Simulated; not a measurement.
## Worked energetics: C(111):H with two NH2

C(111):H with two NH2, 3 bilayers, surface cell 7.5 x 8.7 Å, 2x1x1 k points. Level of theory: PBE-D3(BJ) (plane waves to 420 eV, PAW). The slab states were run without spin polarisation. Saddle heights at 0 K without zero-point terms (NEB or saddle search) between ends relaxed from single starting guesses; cell and mesh not converged. The saddle order is not shown.

Step: the surface fragment of SiH4 exchanges a second ligand with a neighbouring N-H group, starting from the surface left by an earlier step (SiH4 exchanges a ligand with a surface N-H group and H2 forms), after H2 has left.

Total energies of the cell in eV (only differences have meaning):

```tsv
state	energy (eV)
start	-19926.500
top of the barrier	-19925.157
end	-19926.834
```

Task: Work out the barrier, the reaction energy, the back barrier, the rate at 473 K and the temperature at which it reaches one per second, for an assumed prefactor of 1e13 per second.

Result: Barrier = -19925.157 - (-19926.500) = 1.34 eV. Reaction energy = -19926.834 - (-19926.500) = -0.33 eV. Back barrier = -19925.157 - (-19926.834) = 1.68 eV.
With an assumed prefactor of 1e13 per second, the rate at 473 K (kT = 0.0408 eV) is 1e13 x exp(-1.34 / 0.0408) = about 10^-1.3 per second, and it reaches one per second at T = 1.34 / (8.617e-5 x ln 1e13) = about 520 K. A hydrogen atom moves in this step, so zero-point energy and tunnelling, left out here, usually make it faster, above all at low temperature.
